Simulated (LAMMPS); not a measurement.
Atomistic model of a symmetric tilt boundary about [001] in Cu (fcc), boundary plane (760) of one grain on (7-60) of the other.

Level of theory: classical force field (static), pair style eam/alloy, file Cu_mishin1.eam.alloy; code LAMMPS.

```yaml
boundary energy (lowest found): 0.454 J/m²
excess_volume: 0.13 Å
"Σ": 85
rotation_about_the_axis: 81.20 °
disorientation (full cubic symmetry): 8.797 °
largest_excess_energy_of_an_atom: 0.23 eV
lattice constant at 0 K: 3.615 Å
cost: very roughly 3 core-minutes
```

Potential: file Cu_mishin1.eam.alloy of the LAMMPS distribution; its header cites Mishin, Phys Rev B, 63, 224106 (2001).
